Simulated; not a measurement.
**wurtzite ZnO (P6_3mc), hydrostatic pressure: does the functional matter?**

Space group P6₃mc (No. 186); a = b = 3.230 Å, c = 5.215 Å, α = β = 90.00°, γ = 120.00°

| atom | site | symmetry | x | y | z |
|---|---|---|---|---|---|
| Zn | 2b | 3m. | 0.6667 | 0.3333 | 0.4980 |
| O | 2b | 3m. | 0.3333 | 0.6667 | 0.3770 |

One set of cells (cell and atoms relaxed with PBEsol, then loaded; compression positive), bands by the program at 2 levels. SOC is spin-orbit coupling.

```tsv
Level	gap at -6.60 GPa (eV)	gap unloaded (eV)	gap at 13.20 GPa (eV)
PBE+SOC	0.719	0.791	0.892
r2SCAN+SOC	1.145	1.220	1.328
```

### Question
Do the levels agree better on the gap or on its shift under load?

### Answer
Changes against zero load: PBE+SOC -0.072 and 0.101 eV; r2SCAN+SOC -0.075 and 0.108 eV. The unloaded gaps spread over 0.429 eV and the shifts over 0.007 eV, so the levels agree better on the shift. Adding the shifts of PBE+SOC to the unloaded gap of r2SCAN+SOC gives 1.148 and 1.321 eV, against 1.145 and 1.328 eV computed.

 Gaps are resolved to about 0.01 eV; the mean electron masses of the levels agree within half at each load. Every relaxation keeps the wurtzite phase, so a transition, a distortion that breaks the symmetry or fracture can't show.
